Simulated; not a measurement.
## Response to strain in Nb

Consider Nb in the bcc (W type) structure (space group Im-3m, No. 229; relaxed with 0.1 eV smearing).

```yaml
crystal:
  lattice:
    - [-1.65574, 1.65574, 1.65574]
    - [1.65574, -1.65574, 1.65574]
    - [1.65574, 1.65574, -1.65574]
  atoms:
    - { symbol: Nb, position: [0.00000, 0.00000, 0.00000] }
```

Cartesian axes are those of the cell as printed.

Strains are applied to the cell and any free atomic positions relax.

Level of theory: Kohn–Sham DFT with the PBE functional, run with PAW and 420 eV plane waves, without spin-orbit coupling.

Candidates:
(a) uniaxial strain ε_zz = +2.50 %
(b) uniaxial strain ε_zz = +0.50 %
(c) uniaxial strain ε_zz = +2.00 %
(d) uniaxial strain ε_zz = −1.00 %
(e) uniaxial strain ε_zz = −3.00 %

Notes on the quantities. energy relative to the base: free energy F.

**Question.** Order them by energy relative to the base, highest first.

**Answer.** (e) uniaxial strain ε_zz = −3.00 % (+13 meV/atom), (a) uniaxial strain ε_zz = +2.50 % (+8.3 meV/atom), (c) uniaxial strain ε_zz = +2.00 % (+5.3 meV/atom), (d) uniaxial strain ε_zz = −1.00 % (+1.4 meV/atom), (b) uniaxial strain ε_zz = +0.50 % (+0.3 meV/atom)

No phonon test of stability was made. All final runs are without spin polarisation.
